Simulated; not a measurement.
Worked example: self-consistent single point of SiRu (Pm-3m, 2 atoms in the cell) in the unnamed code

Method: LDA (PW92), default PAW files made with PBE (plane waves; the unnamed code).

This input was run:

Unnamed-code input:
```yaml
crystal:
  lattice:
    - [2.901539, 0.000000, 0.000000]
    - [0.000000, 2.901539, 0.000000]
    - [0.000000, 0.000000, 2.901539]
  atoms:
    - { symbol: Si, position: [0.500000, 0.500000, 0.500000] }
    - { symbol: Ru, position: [0.000000, 0.000000, 0.000000] }
basis:
  ecutwfc: 420.0
kpoints:
  mp_grid:
    grid: [11, 11, 11]
hamiltonian:
  xc: lda
  pseudopotentials:
    kind: paw
scf:
  occupations:
    method: fermi_dirac
    width: 0.1
output:
  forces: true
  eigenvalues: true
  stress: true
```

Output, abridged:

```
WARN dft: RAYON_NUM_THREADS=1 ignored (pool sized by the plan → 1); use --threads N
Pseudopotentials: kind: paw
Pseudopotential: Si, paw, valence charge 4
Pseudopotential: Ru, paw, valence charge 16
Crystal: 2 atoms, lattice volume = 24.428 Å³
Basis set: ecut = 420 eV, 461 PW (Γ)
Bands: 14, of which v1, the nominal top of the filled ones, is band 10 counted from 1 (9 counted from 0)
Symmetry: 48 space group operations
Space group: Pm-3m (ITA 221), of the structure as read, at distance tolerance 2.9e-5 Å
k-points: 56 of 1331
PAW frozen core: Si, regenerated for the run's functional, and the local potential with it
PAW frozen core: Ru, regenerated for the run's functional, and the local potential with it
Initial density: superposition of atomic densities (neutral atoms: chi_scale 0, normalization atom), corrected by the library's trained network
Initial wavefunctions: pseudopotential atomic-orbital guess
Eigensolver: davidson
Functional: x = slater, c = lda
SCF iter   1: F=—  HF=-6368.358145 eV  |F-HF|=—  |Δ(HF+E_count)|=         —  Δρ=1.11e-2  dr2=3.57e-2  ethr=1.77e-3  ⟨swp⟩=5.1  Hψ=4357  notcnv=0
all-band conjugate gradients solve this SCF's bands
preconditioner: auto → none
SCF iter   2: F=—  HF=-6368.353792 eV  |F-HF|=—  |Δ(HF+E_count)|=   4.35e-3  Δρ=6.94e-3  dr2=1.57e-2  ethr=1.78e-4  ⟨swp⟩=1.0  Hψ=1232  notcnv=0
SCF iter   3: F=—  HF=-6368.350502 eV  |F-HF|=—  |Δ(HF+E_count)|=   3.29e-3  Δρ=6.66e-4  dr2=4.30e-5  ethr=7.83e-5  ⟨swp⟩=2.2  Hψ=1149  notcnv=0
SCF iter   4: F=—  HF=-6368.350484 eV  |F-HF|=—  |Δ(HF+E_count)|=   1.88e-5  Δρ=1.98e-4  dr2=6.98e-6  ethr=2.15e-7  ⟨swp⟩=2.0  Hψ=1310  notcnv=0
iter 5 did not close the SCF: its close was put off for the readings that it lacked (scf_convergence_deferred on its scf_iter line)
SCF iter   5: F=-6368.350482 eV  HF=-6368.350482 eV  |F-HF|=8.65e-9  |Δ(HF+E_count)|=   1.26e-6  Δρ=1.92e-5  dr2=2.30e-8  ethr=3.49e-8  ⟨swp⟩=2.9  Hψ=1294  notcnv=0
SCF iter   6: F=-6368.350482 eV  HF=-6368.350482 eV  |F-HF|=2.72e-10  |Δ(HF+E_count)|=   2.85e-9  Δρ=5.50e-6  dr2=1.23e-9  ethr=1.15e-10  ⟨swp⟩=2.0  Hψ=2559  notcnv=0
SCF 1 converged in 6 iterations: F = -6368.350482 eV  dr2 = 1.23e-9
SCF converged after 6 iterations
Free energy (F): -6368.350482 eV
Harris-Foulkes:  -6368.350482 eV  (|F-HF|=2.72e-10)
Internal energy: -6368.338031 eV  (E = F + TS)
E sigma→0 (E₀):  -6368.344257 eV
Entropy (-TS):   -0.012452 eV (-6.226 meV/atom)
Fermi energy:    19.877987 eV
--- Per-component energies (eV) ---
  E_band       = -65.073370
  E_kinetic    = 564.618758
  E_local      = -1640.224364  (includes V_loc(G=0)·N_el)
  E_nonlocal   = 375.011716
  E_hartree    = 577.638022
  E_xc         = -248.190982
  E_vxc        = -291.138393  (∫ρ·V_xc dr)
  E_paw        = -3828.145773  (= ΣΔE_a)
  E_vpaw       = -228.617339  (= ΣTr[D̂ρ^β])
  E_aug_tail   = -0.000247  (compensation charges beyond the density's cutoff)
  E_ewald      = -2169.701175
  E_core_change = 0.656016  (= ΣΔE_core)
  E_smearing   = -0.012452  (= −TS)
  E_closure    = 0.000000  (closes the sum)
  Σ components = -6368.350482   (vs F -6368.350482, Δ=0.00e0)
--- Forces (eV/Å), atoms counted from 1 ---
  atom   1  Si     0.00000000     0.00000000     0.00000000
  atom   2  Ru    -0.00000000     0.00000000     0.00000000
  max |Σ_I F_I| component: 4.89e-31 eV/Å
--- Stress (GPa, compression-positive) ---
       -2.261399       0.000000       0.000000
        0.000000      -2.261399       0.000000
        0.000000       0.000000      -2.261399
  P = ⅓ Tr σ = -2.2614 GPa (-22.614 kbar)
  The stress holds the Pulay correction. Without it, at fixed plane waves, as pw.x and ABINIT print it: P = -2.3062 GPa
--- Band table (eV; the first three rows and the last of 56) ---
  k-point 0: bands = ["-53.0896", "-23.0782", "-23.0782", "-23.0782", "6.4091", "14.4277", "14.4277", "18.7927", "18.7927", "18.7927", "22.3582", "22.3582", "22.3582", "29.2378"]
  k-point 1: bands = ["-53.0876", "-23.1025", "-23.0761", "-23.0761", "6.5729", "14.4450", "14.4947", "18.4517", "18.4517", "18.8191", "21.7938", "22.8148", "22.8148", "28.8225"]
  k-point 2: bands = ["-53.0824", "-23.1674", "-23.0704", "-23.0704", "7.0527", "14.3615", "14.6825", "17.7631", "17.7631", "18.8908", "20.8080", "23.8588", "23.8588", "27.8316"]
  k-point 55: bands = ["-53.0191", "-23.2978", "-23.2971", "-23.2971", "12.2526", "12.5734", "12.5734", "16.9260", "20.0822", "20.0822", "21.6917", "22.8373", "22.8373", "26.4716"]
```

The run converged in 6 iterations.

The starting cell comes from a database of computed structures (which also holds hypothetical and non-ambient phases and stackings), without a prior relaxation at this level. Its lattice was rescaled by up to half a per cent. Spin polarisation is off. The unnamed code's pressure includes its estimate of the finite-basis (Pulay) stress.
